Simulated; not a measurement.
**AlN: pressure series**

The reference is AlN in the rock salt structure (space group Fm-3m, No. 225; a = 4.045 Å; a cell from a computed database, its experimental status unchecked).

Cell and atoms are relaxed at each pressure.

Level of theory: plane-wave PAW DFT at the PBEsol level (unnamed code 420 eV), without spin-orbit coupling.

Candidates:
(a) pressure −2 GPa
(b) pressure 10 GPa
(c) pressure 7.5 GPa
(d) pressure 5 GPa

For the base:

The band gap is 4.55 eV.

**Question.** Order them by band gap, lowest first.

**Answer.** (a) pressure −2 GPa (4.47 eV), (d) pressure 5 GPa (4.72 eV), (c) pressure 7.5 GPa (4.81 eV), (b) pressure 10 GPa (4.89 eV)

Load acts through the strain it causes; cell and atoms are relaxed under it. No phonon test of stability was made. Competing high-pressure phases were not computed. This is not the structure that AlN has at room temperature and ambient pressure.
